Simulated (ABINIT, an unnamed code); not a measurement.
**One structure in several programs: InN (F-43m, 2 atoms in the cell)**

Self-consistent single point.

```xyz
2
Lattice="0.0000 2.4441 2.4441 2.4441 0.0000 2.4441 2.4441 2.4441 0.0000" Properties=species:S:1:pos:R:3 pbc="T T T"
In     0.0000     0.0000     0.0000
N      1.2221     1.2221     1.2221
```

Shared settings, as the unnamed code writes them: kpoints.mp_grid.grid = 15 15 15; magnetization.spin_orbit = true; scf.occupations.method = fermi_dirac; scf.occupations.width = 0.1 eV. Potentials and cutoffs stand in the table.

| code | model | pressure (GPa) | cutoff |
|---|---|---|---|
| ABINIT | PBE, spin-orbit coupling, PAW (JTH v2.0 PBE PAW) | 13.97 | 26 Ha |
| unnamed code | PBE with spin-orbit coupling, default PAW files | 14.27 | default |

No clean gap comes from ABINIT and the unnamed code: levels at the Fermi energy touch, overlap or are partly filled at this smearing.

The spread over the programs that give each value: pressure within 0.30 GPa.

The unnamed code's pressure is given at a fixed set of plane waves, as the other plane-wave codes print theirs; with its correction for the finite basis it is 14.67 GPa (the shift of 0.40 GPa shows how far the cutoff is from converged).

The starting cell comes from a database of computed structures (which also holds hypothetical and non-ambient phases and stackings), without a prior relaxation at this level. Its lattice was rescaled by a random factor within 2.5 % of one.

Left out of this page: SIESTA (not drawn, or without a comparable value).

Keys are those of the unnamed code.
